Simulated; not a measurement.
Consider HfO$_{2}$ in the fluorite structure (space group Fm-3m, No. 225).

```
HfO2
1.0
    0.00000     2.54906     2.54906
    2.54906     0.00000     2.54906
    2.54906     2.54906     0.00000
Hf O
1 2
Cartesian
  0.00000   0.00000   0.00000
  1.27453   1.27453   1.27453
  3.82359   3.82359   3.82359
```

Cartesian axes are those of the cell as printed.

Method: PBE (plane waves to 420 eV, PAW, no spin-orbit coupling), earlier PAW set.

Base values:

The band gap is 3.75 eV. The electron mass is 1.2 mₑ along k, 0.74 mₑ across (at X) and the smallest direct gap is 3.75 eV.

The change: uniaxial strain ε_yy = +4.10 %, all other strain components held at zero; the atoms relax in the strained cell.

Q: What does the calculation give for the band gap, stress, energy relative to the base, electron mass and smallest direct gap after the change?

A: The band gap shrinks by 0.424 eV, from 3.75 eV to 3.32 eV; the stress (xx, yy, zz, yz, xz, xy; compression positive) comes out as (-3.24, -20.58, -3.24, 0.00, 0.00, 0.00) GPa; the energy increases by 30 meV/atom; the electron mass goes from 1.2 mₑ along k, 0.74 mₑ across (at X) to 0.40 mₑ along y, 1.2 mₑ across (at Γ); the smallest direct gap falls by 0.314 eV (3.75 eV → 3.43 eV).

Spin-orbit coupling, missing from the scalar runs, can matter with Hf. Effective masses come from finite differences of ±0.01 Å⁻¹. Along k means along the line from Γ to the band edge. Whether these cells are dynamically stable was not tested. This is not the structure that HfO2 has at room temperature and ambient pressure.

The program is a code for electronic structure.
